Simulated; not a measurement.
**Sensitivity of a calculation on YbSi2Cu2 (I4/mmm, 5 atoms in the cell) to its settings**

```
CELL_PARAMETERS angstrom
     -1.98782     1.98782     4.82759
      1.98782    -1.98782     4.82759
      1.98782     1.98782    -4.82759
ATOMIC_POSITIONS crystal
  Yb 0.00000 0.00000 0.00000
  Si 0.61924 0.61924 0.00000
  Si 0.38076 0.38076 0.00000
  Cu 0.75000 0.25000 0.50000
  Cu 0.25000 0.75000 0.50000
```

Base run A: LDA (PW92), default PAW files made with PBE, self-consistent single point.

Its settings: basis.ecutwfc = 420 eV; kpoints.mp_grid.grid = 9 9 9; hamiltonian.xc = lda; hamiltonian.pseudopotentials = {kind: paw} (the program's default PAW files); scf.occupations.method = methfessel_paxton; scf.occupations.width = 0.1 eV.

The starting cell comes from a database of computed structures (which also holds hypothetical and non-ambient phases and stackings), without a prior relaxation at this level. Its lattice was rescaled by a random factor within 2.5 % of one. Spin polarisation is off. In the base run, with a pressure of about -4 GPa the cell is away from its equilibrium volume at this level. The program's pressure includes its estimate of the finite-basis (Pulay) stress.

ΔF is the free energy per atom less that of run A. A dash stands where there is no value to compare (another energy zero or no entropy term, no result, no spin, no clean gap, or a mesh too coarse for one). Absolute energies have different zeros for different potentials, functionals, Hubbard and dispersion terms and are not compared across them.

Run A gave: pressure (GPa) -4.16; largest force (eV/Å) 0.235; k-points 75; valence electrons 70.

Runs:
- B: kpoints.mp_grid.grid: 9 9 9 → 5 5 5; kpoints.mp_grid.shift: default → 0.5 0.5 0.5
- C: 3 x 1 x 1 supercell, mesh divided to match; kpoints.mp_grid.grid: 9 9 9 → 3 9 9
- D: kpoints.mp_grid.grid: 9 9 9 → 18 18 18
- E: magnetization.noncollinear: default → true; magnetization.spin_orbit: default → true [LDA (PW92) with spin-orbit coupling]
- F: scf.occupations.method: methfessel_paxton → gaussian; scf.occupations.width: 0.1 eV → 0.05 eV
- G: kpoints.mp_grid.grid: 9 9 9 → 11 11 11; scf.occupations.width: 0.1 eV → 0.03 eV
- H: scf.mixing.algorithm: default (the program chose MSR1) → anderson; scf.mixing.ndim: default → 12
- I: scf.mixing.algorithm: default (the program chose MSR1) → anderson; scf.mixing.beta: default → 0.2
- J: scf.mixing.preconditioner: default (the program chose Kerker) → kerker; scf.mixing.q_tf: default → 3

Question: What does run B change against A?

Answer: The free energy goes up by 8.7 meV/atom, the pressure stays near -4.08 GPa while the zz stress (positive for compression) goes from -1.96 to -1.18 GPa and the largest force goes from 0.235 to 0.160 eV/Å.

Question: What does run E change against A?

Answer: The pressure goes from -4.16 to -4.63 GPa and the largest force goes from 0.235 to 0.191 eV/Å. The force isn't converged on the 9 9 9 mesh: without spin-orbit coupling, the denser mesh of run D alone takes it to 0.198 eV/Å. So its change here can't be put down to spin-orbit coupling.

```
run  ΔF (meV/atom)  pressure (GPa)  largest force (eV/Å)  k-points  valence electrons
---  -------------  --------------  --------------------  --------  -----------------
A             0.00           -4.16                 0.235        75                 70
B              8.7           -4.08                 0.160        18                 70
C             0.00           -4.16                 0.235        70                210
D             0.42           -4.15                 0.198       480                 70
E                –           -4.63                 0.191        75                 70
F            -0.41           -4.16                 0.239        75                 70
G             0.78           -4.15                 0.236       126                 70
H             0.00           -4.16                 0.235        75                 70
I             0.00           -4.16                 0.235        75                 70
J             0.00           -4.16                 0.235        75                 70
```

Keys are those of the program.
